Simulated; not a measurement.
```yaml
crystal:
  lattice:
    - [3.00776, 0.00000, 0.00000]
    - [0.00000, 3.00776, 0.00000]
    - [0.00000, 0.00000, 25.19222]
  atoms:
    - { symbol: Mg, position: [0.00000, 0.00000, 0.00228] }
    - { symbol: O, position: [0.50000, 0.50000, 0.00216] }
    - { symbol: Mg, position: [0.50000, 0.50000, 0.08678] }
    - { symbol: O, position: [0.00000, 0.00000, 0.08682] }
    - { symbol: Mg, position: [0.00000, 0.00000, 0.17125] }
    - { symbol: O, position: [0.50000, 0.50000, 0.17124] }
    - { symbol: Mg, position: [0.50000, 0.50000, 0.25566] }
    - { symbol: O, position: [0.00000, 0.00000, 0.25568] }
    - { symbol: Mg, position: [0.00000, 0.00000, 0.34013] }
    - { symbol: O, position: [0.50000, 0.50000, 0.34009] }
    - { symbol: Mg, position: [0.50000, 0.50000, 0.42463] }
    - { symbol: O, position: [0.00000, 0.00000, 0.42475] }
    - { symbol: V, position: [0.00000, 0.00000, 0.51553] }
    - { symbol: N, position: [0.50000, 0.50000, 0.50931] }
    - { symbol: V, position: [0.50000, 0.50000, 0.58954] }
    - { symbol: N, position: [0.00000, 0.00000, 0.59314] }
    - { symbol: V, position: [0.00000, 0.00000, 0.67486] }
    - { symbol: N, position: [0.50000, 0.50000, 0.67242] }
    - { symbol: V, position: [0.50000, 0.50000, 0.75205] }
    - { symbol: N, position: [0.00000, 0.00000, 0.75449] }
    - { symbol: V, position: [0.00000, 0.00000, 0.83737] }
    - { symbol: N, position: [0.50000, 0.50000, 0.83377] }
    - { symbol: V, position: [0.50000, 0.50000, 0.91139] }
    - { symbol: N, position: [0.00000, 0.00000, 0.91760] }
```

These are PBE (plane waves to 420 eV, PAW) values and carry that method's errors. Spin–orbit coupling is left out; the runs are not spin-polarised. Its k-point mesh 12×12×2, Fermi–Dirac width 0.05 eV.

### Question
This cell holds two materials in layers. Name them, and give its band alignment.

### Answer
A (001) superlattice of 6 layers of MgO and 6 of VN (both in the rock salt type), in-plane lattice that of MgO; the cell holds Mg6O6V6N6. VN is a metal, and barriers are from its Fermi level to the edges of the other layer.
- strain of bulk VN held on this lattice, in plane and along the normal = +3.33 %, then -1.78 %
- hole barrier (PBE) = 2.95 eV
- electron barrier (PBE) = 1.51 eV
